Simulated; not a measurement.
Abridged output:

```
Pseudopotential: Re, paw, valence charge 15
Pseudopotential: Te, paw, valence charge 16
Crystal: 6 atoms, lattice volume = 152.197 Å³
Basis set: ecut = 420 eV, 2953 PW (Γ), exchange–correlation on 90×90×60 points (8 copies of the dense FFT grid, shifted against one another)
Bands: 53, of which v1, the nominal top of the filled ones, is band 47 counted from 1 (46 counted from 0)
Symmetry: 16 space group operations
k-points: 90 of 704
Functional: x = pbesol(κ = 0.804, μ = 0.12345679012345678), c = pbesol(β = 0.046)
SCF iter   1: F=—  HF=-49084.302961 eV  |F-HF|=—  |Δ(HF+E_count)|=         —  Δρ=6.74e-2  dr2=1.75e1  ethr=3.10e-3  ⟨swp⟩=7.0  Hψ=18668  notcnv=0  defer=3
SCF iter   2: F=—  HF=-49082.147712 eV  |F-HF|=—  |Δ(HF+E_count)|=    2.16e0  Δρ=3.71e-2  dr2=5.48e0  ethr=3.10e-3  ⟨swp⟩=3.0  Hψ=6865  notcnv=0  defer=6
SCF 1 converged in 11 iterations: F = -49081.243307 eV  dr2 = 3.30e-10
SCF converged after 11 iterations
Free energy (F): -49081.243307 eV
Internal energy: -49081.199268 eV  (E = F + TS)
E sigma→0 (E₀):  -49081.221287 eV
Entropy (-TS):   -0.044040 eV (-7.340 meV/atom)
Fermi energy:    12.469351 eV
--- Forces (eV/Å), atoms counted from 1 ---
  atom   1  Re     0.00000000     0.00000000     0.00000000
  atom   2  Re     0.00000000    -0.00000000     0.00000000
  atom   3  Te     0.00071535     0.00071535     0.00000000
  atom   4  Te     0.00071535    -0.00071535     0.00000000
  atom   5  Te    -0.00071535     0.00071535     0.00000000
  atom   6  Te    -0.00071535    -0.00071535     0.00000000
--- Stress (GPa, compression-positive) ---
        0.001053       0.000000       0.000000
        0.000000       0.001053       0.000000
        0.000000       0.000000       0.003405
  P = ⅓ Tr σ = 0.0018 GPa (0.018 kbar)
```

Problem. What was computed, and what are the main results?

Solution. ReTe2, 6 atoms in the cell, with DFT with PBEsol, PAW potentials and a 420 eV plane-wave cutoff, scalar-relativistic without spin-orbit coupling, earlier PAW set. The last SCF converged to F = -49081.243307 eV, or -8180.2072 eV per atom, at a pressure of 0.00 GPa. The total energy compares only with runs of the same code, potentials and settings.

Stability against distortions was not tested. The final runs are not spin-polarised. The cell was made from a rutile-type (P4_2/mnm) cell of WTe2, not its layered ground state, by this change: W → Re; the result is a hypothetical phase, not in the database extracts checked. On relaxing, the cell kept its P4_2/mnm symmetry but changed shape markedly: a shrank from 6.48 to 6.10 Å and c grew from 3.52 to 4.09 Å. ReTe2 has a high density of states at the Fermi level and may be magnetic at this level.
